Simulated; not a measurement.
The starting structures come from a database of crystals and need not be the phases stable at ambient conditions.

 Where the default PAW files enter, the runs use the earlier of the program's two default sets.

By LDA and PBEsol, the system below comes out a metal.

Data:

```
CELL_PARAMETERS angstrom
      5.17495     0.00000     0.00000
     -2.58748     4.48164     0.00000
      0.00000     0.00000     4.22245
ATOMIC_POSITIONS crystal
  Fe 0.32191 0.16095 0.25000
  Fe 0.67809 0.83905 0.75000
  Fe 0.16095 0.32191 0.75000
  Fe 0.83905 0.67809 0.25000
  Fe 0.83905 0.16095 0.25000
  Fe 0.16095 0.83905 0.75000
  Ge 0.33333 0.66667 0.25000
  Ge 0.66667 0.33333 0.75000
```

Space group of this cell: P6_3/mmc. The cell is taken as given; by PBEsol its mean pressure is -11.0 GPa.

Signs of the converged moments (0: under 0.4 μB), in the order of the atoms: + + + + + + 0 0.

G/A is the ballistic conductance per area of the perfect crystal, without scattering, from a 24 × 24 k-mesh across the current and averaged over 0.1 eV about the neutral level; differences of a percent or so may be due to the mesh. The current runs along the normal of the first two printed vectors, the (001) plane. All runs by the program, plane waves and PAW, without spin-orbit coupling; the base is PBEsol.

```csv
run,mean pressure (GPa),"G/A, both spins (10¹⁵ S/m²)"
base,-11.0,0.85
all lengths scaled by 0.98,-0.7,0.85
all lengths scaled by 1.02,-18.0,[?]
lda in place of pbesol,-18.0,0.85
"lengths across the current scaled by 0.98, ions clamped",-4.2,0.87
"lengths across the current scaled by 1.02, ions clamped",-15.9,0.85
"lengths along the current scaled by 0.97, ions clamped",-6.2,[?]
"lengths along the current scaled by 1.03, ions clamped",-14.6,0.84
```

### Question
Some entries are withheld; supply them.

### Answer

- all lengths scaled by 1.02, G/A, both spins (10¹⁵ S/m²): 0.81
- lengths along the current scaled by 0.97, ions clamped, G/A, both spins (10¹⁵ S/m²): 0.86
